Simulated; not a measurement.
## A computed series for TlBr: response to strain

The parent structure is TlBr in the CsCl type structure (space group Pm-3m, No. 221; a = 3.8395 Å). Axes: x, y, z lie along the cube axes.

Strains are applied to the cell and any free atomic positions relax; under biaxial strain the out-of-plane vector relaxes too.

Computed with LDA, no spin-orbit coupling.

```csv
"biaxial strain, plane normal [001], relaxed out of plane (%)",out-of-plane strain (%)
0,0.00
0.5,?
1,-0.99
1.5,-1.45
2,-1.89
2.5,-2.32
3,-2.70
```

Task: Fit ε⊥ = −νε + γε² (strains in %) to the rows shown and predict the withheld row.

Result: Least squares on the printed values gives ν = 1.04 (the biaxial Poisson response) and γ = 0.045 (largest residual 0.01 %); this predicts -0.51 %, and the run gives -0.51 %, in agreement.

Whether these cells are dynamically stable was not tested.
